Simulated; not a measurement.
System: L1₀ (CuAu-type) CuAu. Method: PBE0-D3(BJ) (plane waves, PAW).

Numerical settings: plane-wave cutoff 460 eV, 10×10×8 k mesh (along the axes of the cell as run), Fermi–Dirac smearing 0.05 eV, no spin polarisation, scalar-relativistic PAW data made under PBE.

Computed at the level's own relaxed cell.

Q: Estimate the lattice parameter a (two-atom tetragonal cell) and c axis length (two-atom tetragonal cell) that the calculation returns.

A: 
* **lattice parameter a (two-atom tetragonal cell)**: 2.851 Å
* **c axis length (two-atom tetragonal cell)**: 3.466 Å

Measured, for comparison: lattice constant a 2.8 Å (temperature not stated, no zero-point or thermal correction; as tabulated in Nepal et al. (2019), arXiv:1905.09348); lattice parameter c 3.67 Å (temperature not stated, no zero-point or thermal correction; as tabulated in Mehl et al. (2016), arXiv:1607.02532). Computed (rounded) less measured: lattice constant a +1.8 %, lattice parameter c -5.6 %.

Note: the run has no spin polarisation, so it can have missed a magnetic state.

Spin–orbit coupling is not included; it can shift volumes and moduli of such heavy elements.

Static lattice: no zero-point or thermal effects.
